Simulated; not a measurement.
Consider CdS in the zinc blende structure (space group F-43m, No. 216; a = 5.9267 Å). Axes: x, y, z lie along the cube axes.

Method: PBE, without spin-orbit coupling.

Strains are applied to the cell and any free atomic positions relax; under biaxial strain the out-of-plane vector relaxes too.

One change was made to it. Results:

The electron mass goes from 0.12 mₑ (at Γ) to 0.12 mₑ out of plane, 0.12 mₑ in plane (at Γ); the band gap decreases by 0.026 eV to 1.02 eV; the pressure (mean of the normal stresses, compression positive) goes from zero to 0.67 GPa; the energy rises by 3.2 meV/atom.

Question: Name the change that was made.
A. biaxial strain +2.50 %, plane normal [001], relaxed out of plane
B. biaxial strain −0.50 %, plane normal [001], relaxed out of plane
C. biaxial strain −2.00 %, plane normal [001], relaxed out of plane

Answer: C, biaxial strain −2.00 %, plane normal [001], relaxed out of plane. For comparison, the electron mass in the other runs: biaxial strain +2.50 %, plane normal [001], relaxed out of plane gives 0.11 mₑ out of plane, 0.12 mₑ in plane (at Γ); biaxial strain −0.50 %, plane normal [001], relaxed out of plane gives 0.12 mₑ (at Γ).

Masses are band curvatures over ±0.01 Å⁻¹ around the edge. Whether these cells are dynamically stable was not tested.
